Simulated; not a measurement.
Start from PtS2 in the CdI2 type structure (space group P-3m1, No. 164; layered; relaxed with 0.1 eV smearing).

```
PtS2
1.0
    3.55954     0.00000     0.00000
   -1.77977     3.08266     0.00000
    0.00000     0.00000     4.38228
Pt S
1 2
Cartesian
  0.00000   0.00000   0.00000
  1.77977   1.02755   1.18919
  0.00000   2.05510   3.19309
```

Cartesian axes are those of the cell as printed.

Method: PBEsol-D3(BJ), no spin-orbit coupling. At this level the layers sit much closer together than in real PtS2, and the crystal comes out as a metal, though real bulk PtS2 is a semiconductor. The results below are for this over-bound state.

It is then changed as follows: uniaxial strain ε_zz = +4.35 %, all other strain components held at zero; the atoms relax in the strained cell.

Question: What does the calculation give for the largest internal atomic displacement after the change?

Answer: The largest internal atomic displacement is 0.041 Å.

Question: What happens to the stress?

Answer: The stress (xx, yy, zz, yz, xz, xy; compression positive) amounts to (-1.6, -1.6, -2.6, 0.0, 0.0, 0.0) GPa.

Question: How does this affect the energy relative to the base?

Answer: The energy increases by 6.4 meV/atom.

No phonon test of stability was made. The final runs are not spin-polarised.
